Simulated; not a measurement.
MoSe₂ (P6₃/mmc, No. 194, 6 atoms in the cell; start mp-1018807; 2Ha stacking as in NbSe₂, with Mo directly above Mo, not the usual 2Hc stacking of MoSe₂): properties by level of theory

```
level (code)         lattice constant a (Å)  lattice parameter c (Å)
-------------------  ----------------------  -----------------------
LDA                     (withheld)               (withheld)
PBE                          3.320               (withheld)
PBEsol                       3.272                   13.581
PBE-D3(BJ)                   3.285               (withheld)
PBE-D4                       3.288                   12.911
```

Q: What belongs in the gaps?

A: 
- LDA, lattice constant a (Å): 3.254
- LDA, lattice parameter c (Å): 12.950
- PBE, lattice parameter c (Å): 15.614
- PBE-D3(BJ), lattice parameter c (Å): 12.823

Caveats: the relaxation could not lower the start's symmetry, so the cell can be a saddle point above a distorted one (LDA, PBE, PBEsol, PBE-D3(BJ), PBE-D4). The program's density-functional and Hartree–Fock values are scalar-relativistic unless marked +SOC, with PAW data made under PBE.

The crystal itself was run without spin with LDA, PBE, PBEsol, PBE-D3(BJ), PBE-D4; a magnetic state was not tried in these runs.

The computed numbers hold no vibrational or temperature effects. PBE without a dispersion term hardly binds the layers, so its c is only loosely fixed.

A start named mp-… is a Materials Project structure, which need not be a measured phase.
